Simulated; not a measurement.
System: Pt vacancy in TiPt3 (Pm-3m) (neutral cell). The step: Ti moves across to the other sublattice, leaving an antisite beside a new vacancy; the atom moves 2.47 Å along (0.44, 0.44, 0.00) of the unit cell; from a vacant Pt site with 12 nearest neighbours to a vacant Ti site with 12 nearest neighbours, Ti on the Pt site 2.79 Å away; the moving atom starts with neighbours 4 Pt at 2.72, 2 Pt at 2.79, 4 Pt at 2.83, Pt at 2.86 Å and ends with 4 Pt at 2.67, 4 Pt at 2.83; 2 Ti at 2.89, Ti at 3.14 Å. DFT values are from the program (plane-wave PAW, 420 eV unless said) in a cell of 32 host sites, spin-restricted, static, with no finite-size correction. Forms of the defect that were not tried may lie lower. The order of the sites in energy changes with the mesh. For the PBE band: the saddle point's order was not checked, and it lies on a symmetry element of the cell, where a band can be held.

```csv
Level,Forward barrier (eV),Cost of the band or of the saddle's single point
"CHGNet universal potential (has no charge state), its own band",0.98,-
"PBE, a 2×2×2 k-point mesh shifted by half a step, band relaxed",0.94,about 15 core-minutes (a rough figure)
"PBE, a 4×4×4 k-point mesh shifted by half a step, same geometries",1.04,very roughly 5 core-minutes
"r2SCAN at 500 eV, a 2×2×2 k-point mesh shifted by half a step, same geometries",(withheld),around 2.1 core-minutes (rough)
```

Complete the blanks.


- r2SCAN at 500 eV, a 2×2×2 k-point mesh shifted by half a step, same geometries, Forward barrier (eV): 0.86

The program is a code for electronic structure.
